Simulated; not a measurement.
Input and output of a self-consistent single point for a (101) slab of TiPt3 (cut from a parent of space group no. 221; 16 atoms in the cell) (unnamed code).

Level of theory: PBE, PAW files (plane waves; the unnamed code).

```xyz
16
Lattice="3.8657 0.0000 0.0000 0.0000 5.4669 0.0000 0.0000 0.0000 25.7127" Properties=species:S:1:pos:R:3 pbc="T T T"
Ti     0.0000     3.4168     9.3875
Ti     0.0000     0.6834    12.1626
Ti     0.0000     3.4168    14.9376
Ti     0.0000     0.6834    17.7127
Pt     1.9328     4.7835     8.0000
Pt     1.9328     2.0501     8.0000
Pt     0.0000     0.6834     9.3875
Pt     1.9328     2.0501    10.7750
Pt     1.9328     4.7835    10.7750
Pt     0.0000     3.4168    12.1626
Pt     1.9328     4.7835    13.5501
Pt     1.9328     2.0501    13.5501
Pt     0.0000     0.6834    14.9376
Pt     1.9328     2.0501    16.3252
Pt     1.9328     4.7835    16.3252
Pt     0.0000     3.4168    17.7127
```

Reference input (self-consistent single point, DFT, PBE, plane waves, PAW files): basis.ecutwfc = 30.9 Ry; kpoints.mp_grid.grid = 7 5 1; hamiltonian.xc = pbe; hamiltonian.pseudopotentials = {kind: paw} (the program's default PAW files); scf.occupations.method = gaussian; scf.occupations.width = 0.01 Ry. This run's input differs from it in these lines:

Unnamed-code input:
```diff
@@ -30,3 +30,3 @@
 scf:
-  occupations: { method: gaussian, width: 0.01 Ry }
+  occupations: { method: gaussian, width: 0.0007 Ry }
 output:
```

Output (repeated stretches shortened):

```
SCF iter   1: F=—  HF=-160310.918081 eV  |F-HF|=—  |Δ(HF+E_count)|=         —  Δρ=8.12e-2  dr2=6.12e1  ethr=3.10e-3  ⟨swp⟩=7.1  Hψ=7181  notcnv=0  defer=74
all-band conjugate gradients solve this SCF's bands
preconditioner: auto → LDOS
SCF iter   2: F=—  HF=-160313.880306 eV  |F-HF|=—  |Δ(HF+E_count)|=    2.96e0  Δρ=8.68e-2  dr2=5.44e1  ethr=3.10e-3  ⟨swp⟩=3.0  Hψ=4747  notcnv=0  defer=234
   [... lines left out ...]
SCF iter  21: F=—  HF=-160302.150968 eV  |F-HF|=—  |Δ(HF+E_count)|=   7.41e-8  Δρ=4.15e-6  dr2=3.04e-7  ethr=2.99e-10  ⟨swp⟩=2.0  Hψ=2352  notcnv=0  defer=241
SCF iter  22: F=—  HF=-160302.150968 eV  |F-HF|=—  |Δ(HF+E_count)|=   5.55e-8  Δρ=4.11e-6  dr2=2.43e-7  ethr=1.15e-10  ⟨swp⟩=1.9  Hψ=1853  notcnv=0  defer=241
SCF iter  23: F=—  HF=-160302.150968 eV  |F-HF|=—  |Δ(HF+E_count)|=   7.31e-9  Δρ=3.34e-6  dr2=1.77e-7  ethr=9.21e-11  ⟨swp⟩=1.8  Hψ=1790  notcnv=0  defer=241
SCF iter  24: F=-160302.150968 eV  HF=-160302.150968 eV  |F-HF|=2.29e-8  |Δ(HF+E_count)|=   4.16e-8  Δρ=1.77e-6  dr2=5.46e-8  ethr=3.79e-11  ⟨swp⟩=12.5  Hψ=8886  notcnv=0
SCF 1 converged in 24 iterations: F = -160302.150968 eV  dr2 = 5.46e-8
Free energy (F): -160302.150968 eV
Internal energy: -160302.148464 eV  (E = F + TS)
E sigma→0 (E₀):  -160302.149716 eV
Entropy (-TS):   -0.002505 eV (-0.157 meV/atom)
Fermi energy:    7.246853 eV
--- Forces (eV/Å), atoms counted from 1 ---
  atom   1  Ti    -0.00000000     0.00000000    -1.30226601
  atom   2  Ti    -0.00000000     0.00000000    -0.45310759
  atom   3  Ti     0.00000000     0.00000000     0.57820387
  atom   4  Ti    -0.00000000     0.00000000    -1.27951668
  atom   5  Pt     0.00000000    -0.84085931     0.20953331
  atom   6  Pt     0.00000000     0.84085931     0.20953331
  atom   7  Pt    -0.00000000     0.00000000    -0.19319356
  atom   8  Pt     0.00000000    -0.26733469     0.12241121
   [... lines left out ...]
  atom  16  Pt    -0.00000000     0.00000000    -0.58828327
--- Stress (GPa, compression-positive) ---
        2.214515      -0.000000       0.000000
       -0.000000       2.617233      -0.000000
        0.000000      -0.000000       1.398371
  P = ⅓ Tr σ = 2.0767 GPa (20.767 kbar)
  The stress holds the Pulay correction. Without it, at fixed plane waves, as pw.x and ABINIT print it: P = 2.0409 GPa
```

The run converged in 24 iterations. Against the reference run the free energy goes up by 5.1 meV/atom and the largest force goes from 1.366 to 1.347 eV/Å.

The starting cell comes from a database of computed structures (which also holds hypothetical and non-ambient phases and stackings), without a prior relaxation at this level. The slab is cut from that crystal, and its faces are unrelaxed. Its lattice was rescaled in the plane by a random factor within 2.5 % of one. Spin-orbit coupling is off. Spin polarisation is off. The two faces of this cut differ, and no dipole correction was used. Forces in this geometry exceed 1 eV/Å.

Cost on one core of a shared machine: roughly 2 min.
